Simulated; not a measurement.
(BeTe)7/(ZnSe)7 zinc blende (110) superlattice on Ge (the substrate's cell is 0.3 % off cubic on its mesh, so the two in-plane strains differ), space group Pmm2.

The geometry comes from a PBE relaxation.

```
CELL_PARAMETERS angstrom
      4.07765     0.00000     0.00000
      0.00000     5.75065     0.00000
      0.00000     0.00000    28.02655
ATOMIC_POSITIONS crystal
  Be 0.00000 0.97993 0.99723
  Te 0.50000 0.22506 0.00058
  Be 0.50000 0.47972 0.07053
  Te 0.00000 0.72659 0.06908
  Be 0.00000 0.97922 0.14044
  Te 0.50000 0.22662 0.14105
  Be 0.50000 0.47933 0.21171
  Te 0.00000 0.72681 0.21171
  Be 0.00000 0.97922 0.28298
  Te 0.50000 0.22662 0.28237
  Be 0.50000 0.47972 0.35289
  Te 0.00000 0.72659 0.35434
  Be 0.00000 0.97993 0.42619
  Te 0.50000 0.22506 0.42284
  Zn 0.50000 0.51928 0.49574
  Se 0.00000 0.77158 0.49378
  Zn 0.00000 0.02340 0.56664
  Se 0.50000 0.27192 0.56819
  Zn 0.50000 0.52381 0.63998
  Se 0.00000 0.77253 0.63922
  Zn 0.00000 0.02297 0.71171
  Se 0.50000 0.27158 0.71171
  Zn 0.50000 0.52381 0.78344
  Se 0.00000 0.77253 0.78420
  Zn 0.00000 0.02340 0.85679
  Se 0.50000 0.27192 0.85523
  Zn 0.50000 0.51928 0.92768
  Se 0.00000 0.77158 0.92964
```

Method: HSE06 with spin-orbit coupling (plane waves to 420 eV, PAW).  Its k-point mesh 4×3×1, Fermi–Dirac width 0.01 eV. HSE06 ran on meshes of its own (4×3×1); its edges and gaps are taken over the mesh and over extra points off it, mostly where PBE has its edges.

Q: List the levels next to the gap at (0.000, 0.000, 0.500) of this cell's own (folded) zone, from the top of the valence band (the table ends after a fixed count of bands, which can cut a degenerate set).

A: 
```json
[
 {"band": "v8", "E − E_v (eV)": "-0.625"},
 {"band": "v7", "E − E_v (eV)": "-0.625"},
 {"band": "v6", "E − E_v (eV)": "-0.286"},
 {"band": "v5", "E − E_v (eV)": "-0.286"},
 {"band": "v4", "E − E_v (eV)": "-0.213"},
 {"band": "v3", "E − E_v (eV)": "-0.213"},
 {"band": "v2", "E − E_v (eV)": "0.000"},
 {"band": "v1", "E − E_v (eV)": "0.000"},
 {"band": "c1", "E − E_v (eV)": "1.913"},
 {"band": "c2", "E − E_v (eV)": "1.913"},
 {"band": "c3", "E − E_v (eV)": "2.707"},
 {"band": "c4", "E − E_v (eV)": "2.707"},
 {"band": "c5", "E − E_v (eV)": "2.829"},
 {"band": "c6", "E − E_v (eV)": "2.829"},
 {"band": "c7", "E − E_v (eV)": "2.980"},
 {"band": "c8", "E − E_v (eV)": "2.980"}
]
```
